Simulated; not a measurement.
# A computed series for Si: response to strain

Start from Si in the diamond structure (space group Fd-3m, No. 227).

```xyz
2
Lattice="0.0000 2.7169 2.7169 2.7169 0.0000 2.7169 2.7169 2.7169 0.0000" Properties=species:S:1:pos:R:3 pbc="T T T"
Si     0.0000     0.0000     0.0000
Si     1.3584     1.3584     1.3584
```

Cartesian axes are those of the cell as printed.

Strains are applied to the cell and any free atomic positions relax; under biaxial strain the out-of-plane vector relaxes too.

Calculations: DFT with PBEsol, PAW potentials and a 420 eV plane-wave cutoff, no SOC.

Notes on the quantities. energy relative to the base: free energy F.

| biaxial strain, plane normal [001], relaxed out of plane (%) | energy relative to the base (meV/atom) |
|---|---|
| 0 | 0.0 |
| 0.5 | 0.5 |
| 1 | 2.1 |
| 1.5 | ? |
| 2 | 8.2 |
| 2.5 | 12.6 |

Task: Fit ΔE = Aε² + Bε³ (ε in %) to the rows shown and predict the withheld row.

Result: Least squares on the printed values gives A = 2.17 and B = -0.059 meV/atom (largest residual 0.0 meV/atom); this predicts 4.7 meV/atom, and the run gives 4.6 meV/atom, in agreement.

No phonon test of stability was made.
